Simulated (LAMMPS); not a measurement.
Pressure dependence of SiC (zinc blende) at 1740 K, from the crystal.

Level of theory: classical MD, pair style tersoff, file SiC_1994.tersoff, run in LAMMPS.

```json
[
 {"P (GPa)": "0", "state": "crystal; no diffusion seen in 30 ps", "volume": "10.691 ± 0.001 Å³/atom", "coordination number of C by Si": "4.00 (counted to 2.70 Å)"},
 {"P (GPa)": "2", "state": "crystal; no diffusion seen in 30 ps", "volume": "10.6290 ± 0.0008 Å³/atom", "coordination number of C by Si": "4.00 (counted to 2.70 Å)"},
 {"P (GPa)": "5", "state": "crystal; no diffusion seen in 30 ps", "volume": "10.547 ± 0.001 Å³/atom", "coordination number of C by Si": "4.00 (counted to 2.70 Å)"}
]
```

Caution: a run this short can hold a crystal over, or a liquid under, the potential's own melting point, which these runs don't give.

Estimate the isothermal bulk modulus at zero pressure. A parabola P(ln V) through the three points gives −dP/d ln V = 320 GPa at zero pressure.

States go by the mean squared displacement: a species diffuses where it passes 1.5 Å², still rises and gives D over 1e-6 cm²/s; a crystal has left its structure where atoms lie 0.35 Å off their sites on average or a cubic box changes its shape by 3 %, or the axial ratios of another lie 8 % off the starting cell's, which the potential's own relaxation can also do.

Uncertainties are statistical and leave out the potential's own error.
